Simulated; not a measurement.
# Formation energies nitrides

Each is the energy of the compound less that of its elements in their usual solids (graphite, black P, α-B, solid Br, I and Hg) or diatomic gases, per atom. Values in eV/atom.

Computed with an electronic-structure code (plane waves, PAW), its PAW set soft_1, cutoff 420 eV, 500 eV for r2SCAN. The structures are at rest with PBE; other levels are single points on them. Neutral cells; Fermi-Dirac smearing of at most 0.10 eV in the solids, energies taken to zero width. The lattices are those relaxed with PBE, so at other levels the solids can be strained, which adds to the spread. Larger cells are relaxed from a start prepared with the learned potential CHGNet, on a coarser mesh till forces fall under 0.03 eV/Å, which some starts already meet. A dispersion term (D3(BJ), or D4 for r2SCAN) was computed beside these levels and is taken off wherever the name lacks it. Space groups of crystals are read within 0.01 Å. Static lattices, no vibrational contributions. No structure search was made; lower ones may exist. The runs are scalar-relativistic, without spin-orbit coupling. No Hubbard U is applied. † marks rows with a model cell or a structure that isn't matched here to a measured phase.

```
system                        PBE  r2SCAN  PBEsol   RPBE    LDA
--------------------------  -----  ------  ------  -----  -----
NbN (rock salt); no spin    -0.95   -1.10   -1.16  -0.78  -1.36
Ca(BN)3 (Pm-3n) †            0.09    0.03   -0.11   0.25  -0.30
La2WN4 (I4/mmm); no spin †  -1.11   -1.33   -1.25  -0.95  -1.44
B25N (P4₂/nnm) †             0.26    0.27    0.26   0.26   0.25
ZrN (rock salt)             -1.73   -1.95   -1.93  -1.55  -2.15
```

Shifts between the levels in this table:
- r2SCAN less PBE: mean -0.13, median -0.15, from -0.23 to 0.01 eV/atom.
- PBEsol less PBE: mean -0.15, median -0.19, from -0.20 to 0.00 eV/atom, with a change of sign in one of five rows.
- RPBE less PBE: mean 0.14, median 0.17, from 0.00 to 0.18 eV/atom.
- LDA less PBE: mean -0.31, median -0.38, from -0.42 to 0.00 eV/atom, with a change of sign in one of five rows.

The five rows are a draw from the systems computed at all these levels, not a survey.

The program is a quantum-chemistry and plane-wave code.
